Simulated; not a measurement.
AlB2-type TiB2, treated with PBE (PAW).

Numerical settings: plane-wave cutoff 520 eV, 24×24×20 k mesh (along the axes of the cell as run), Fermi–Dirac smearing 0.054 eV (set by the program), no spin polarisation, scalar-relativistic PAW data made under PBE.

Cell (measured lattice):

```xyz
3
Lattice="3.0236 0.0000 0.0000 -1.5118 2.6185 0.0000 0.0000 0.0000 3.2204" Properties=species:S:1:pos:R:3 pbc="T T T"
Ti     0.0000     0.0000     0.0000
B      1.5118     0.8728     1.6102
B      0.0000     1.7457     1.6102
```

Task: Give the computed elastic constant C12, elastic constant C13, elastic constant C66, elastic constant C33, elastic constant C44 and elastic constant C11.

Result: 
- elastic constant C12 = 72.4 GPa
- elastic constant C13 = 106 GPa
- elastic constant C66 = 296 GPa
- elastic constant C33 = 461 GPa
- elastic constant C44 = 263 GPa
- elastic constant C11 = 664 GPa

Measured, for comparison: elastic constant C12 48 GPa, elastic constant C13 93 GPa, elastic constant C33 432 GPa, elastic constant C44 260 GPa, elastic constant C11 660 GPa (temperature not stated, no zero-point or thermal correction; as tabulated in Liu et al. (2023), arXiv:2002.00005). Computed (rounded) less measured: elastic constant C12 +51 %, elastic constant C13 +14 %, elastic constant C33 +7 %, elastic constant C44 +1 %, elastic constant C11 +0.6 %. The cell is held at the measured lattice, so the differences don't come from a static lattice relaxing to a smaller volume.

Note: the cell isn't this level's own, so it is under some stress, which shifts stiffness and frequencies.

Elastic constants are with the ions relaxed.

Computed values are for the static lattice.

Cost on a shared machine: very roughly 40 core-minutes.
